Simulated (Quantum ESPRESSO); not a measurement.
Output of a Quantum ESPRESSO run (abridged):

```
     Message from routine setup:
     using ibrav=0 with symmetry is DISCOURAGED, use correct ibrav instead
     G-vector sticks info
     --------------------
     sticks:   dense  smooth     PW     G-vecs:    dense   smooth      PW
     Sum        2331    2331    759                47477    47477    8811

     bravais-lattice index     =            0
     lattice parameter (alat)  =       9.7609  a.u.
     unit-cell volume          =     448.2507 (a.u.)^3
     number of atoms/cell      =            4
     number of atomic types    =            2
     number of electrons       =        21.00
     number of Kohn-Sham states=           15
     kinetic-energy cutoff     =      85.0000  Ry
     charge density cutoff     =     340.0000  Ry
     scf convergence threshold =      1.0E-11
     mixing beta               =       0.7000
     number of iterations used =            8  plain     mixing
     Exchange-correlation= PBE
                           (   1   4   3   4   0   0   0)

     crystal axes: (cart. coord. in units of alat)
               a(1) = (  -0.377503   0.377503   0.845567 )
               a(2) = (   0.377503  -0.377503   0.845567 )
               a(3) = (   0.377503   0.377503  -0.845567 )

     reciprocal axes: (cart. coord. in units 2 pi/alat)
               b(1) = (  0.000000  1.324493  0.591319 )
               b(2) = (  1.324493  0.000000  0.591319 )
               b(3) = (  1.324493  1.324493  0.000000 )

     ./Ti.upf
     Pseudo is Norm-conserving + core correction, Zval = 12.0
     Using radial grid of 1586 points,  6 beta functions with:

     ./Al.upf
     Pseudo is Norm-conserving + core correction, Zval =  3.0
     Using radial grid of 1876 points,  6 beta functions with:

     atomic species   valence    mass     pseudopotential
     Ti               12.00    47.86700     Ti( 1.00)
     Al                3.00    26.98150     Al( 1.00)

     16 Sym. Ops., with inversion, found

   Cartesian axes

     site n.     atom                  positions (alat units)
         1        Ti     tau(   1) = (   0.0000000   0.0000000   0.0000000  )
         2        Al     tau(   2) = (   0.0000000   0.0000000   0.8455666  )
         3        Al     tau(   3) = (   0.0000000   0.3775031   0.4227833  )
         4        Al     tau(   4) = (   0.3775031   0.0000000   0.4227833  )

     number of k points=    59  Fermi-Dirac smearing, width (Ry)=  0.0073
                       cart. coord. in units 2pi/alat
        k(    1) = (   0.0000000   0.0000000   0.0000000), wk =   0.0039062
        k(    2) = (   0.1655616   0.1655616   0.0000000), wk =   0.0156250
        k(    3) = (   0.3311231   0.3311231   0.0000000), wk =   0.0156250
   [... 56 lines left out ...]

     Dense  grid:    47477 G-vectors     FFT dimensions: (  60,  60,  60)

     Initial potential from superposition of free atoms

     starting charge      20.9911, renormalised to      21.0000

     Self-consistent Calculation

     iteration #  1     ecut=    85.00 Ry     beta= 0.70
     Davidson diagonalization with overlap
     ethr =  1.00E-02,  avg # of iterations =  2.9

     Threshold (ethr) on eigenvalues was too large:
     Diagonalizing with lowered threshold

     Davidson diagonalization with overlap
     ethr =  1.81E-04,  avg # of iterations =  6.1

     total energy              =    -132.72931671 Ry
     estimated scf accuracy    <       0.03934361 Ry

     iteration #  2     ecut=    85.00 Ry     beta= 0.70
     Davidson diagonalization with overlap
     ethr =  1.87E-04,  avg # of iterations =  2.0

     total energy              =    -132.73212745 Ry
     estimated scf accuracy    <       0.00258414 Ry

     iteration #  3     ecut=    85.00 Ry     beta= 0.70
     Davidson diagonalization with overlap
     ethr =  1.23E-05,  avg # of iterations =  6.3

     total energy              =    -132.73109164 Ry
     estimated scf accuracy    <       0.01173483 Ry

   [... 7 blocks of this kind left out ...]

     iteration # 11     ecut=    85.00 Ry     beta= 0.70
     Davidson diagonalization with overlap
     ethr =  8.11E-12,  avg # of iterations =  1.8

     total energy              =    -132.73313014 Ry
     estimated scf accuracy    <          3.8E-09 Ry

     iteration # 12     ecut=    85.00 Ry     beta= 0.70
     Davidson diagonalization with overlap
     ethr =  8.11E-12,  avg # of iterations =  4.0

     End of self-consistent calculation

          k = 0.0000 0.0000 0.0000 (  5913 PWs)   bands (ev):

   -47.5886 -23.8928 -23.8928 -23.8194  -0.7977   6.2046   6.4675   7.7257
     7.8475   7.8475   9.8128  10.6486  10.6486  11.1089  11.2508

          k = 0.1656 0.1656 0.0000 (  5923 PWs)   bands (ev):

   -47.5884 -23.8958 -23.8954 -23.8189  -0.4863   6.3183   6.4541   7.0028
     7.3983   7.8006   8.7041  10.8738  10.9070  10.9175  11.7402

   [... 57 blocks of this kind left out ...]

     the Fermi energy is     9.0411 ev

!    total energy              =    -132.73313014 Ry
     estimated scf accuracy    <          3.5E-12 Ry
     smearing contrib. (-TS)   =      -0.00429705 Ry
     internal energy E=F+TS    =    -132.72883309 Ry

     The total energy is F=E-TS. E is the sum of the following terms:
     one-electron contribution =     -63.52557145 Ry
     hartree contribution      =      38.73584630 Ry
     xc contribution           =     -23.98861336 Ry
     ewald contribution        =     -83.95049458 Ry

     convergence has been achieved in  12 iterations

     Forces acting on atoms (cartesian axes, Ry/au):

     atom    1 type  1   force =    -0.00000000    0.00000000   -0.00000000
   [... zero for the other atoms too ...]

     Total force =     0.000000     Total SCF correction =     0.000000

          total   stress  (Ry/bohr**3)                   (kbar)     P=      -41.36
  -0.00028070   0.00000000  -0.00000000          -41.29        0.00       -0.00
   0.00000000  -0.00028070   0.00000000            0.00      -41.29        0.00
   0.00000000   0.00000000  -0.00028213            0.00        0.00      -41.50

   JOB DONE.
```

Problem. Write an input that gives this output.

Solution. Other spellings and defaults could give the same log, and not every line can be read from it. The input that was run (DFT, PBE, plane waves, PseudoDojo standard norm-conserving (PBE) pseudopotentials):

```fortran
&CONTROL
    calculation = 'scf',
    prefix = 'pwscf',
    outdir = './work',
    pseudo_dir = './',
    tprnfor = .true.,
    tstress = .true.,
/
&SYSTEM
    ibrav = 0,
    nat = 4,
    ntyp = 2,
    ecutwfc = 85,
    occupations = 'smearing',
    smearing = 'fermi-dirac',
    degauss = 0.0073499,
/
&ELECTRONS
    conv_thr = 1.0e-11,
    mixing_beta = 0.7,
/
ATOMIC_SPECIES
Ti    47.8670  Ti.upf
Al    26.9815  Al.upf
ATOMIC_POSITIONS {crystal}
Ti    0.00000000    0.00000000    0.00000000
Al    0.50000000    0.50000000    0.00000000
Al    0.75000000    0.25000000    0.50000000
Al    0.25000000    0.75000000    0.50000000
K_POINTS {automatic}
8 8 8  0 0 0
CELL_PARAMETERS {angstrom}
  -1.94990000     1.94990000     4.36756800
   1.94990000    -1.94990000     4.36756800
   1.94990000     1.94990000    -4.36756800
```

The starting cell comes from a database of computed structures (which also holds hypothetical and non-ambient phases and stackings), without a prior relaxation at this level. Its lattice was rescaled by a random factor within 2.5 % of one. Spin polarisation is off. With a pressure of about -4 GPa the cell is away from its equilibrium volume at this level.
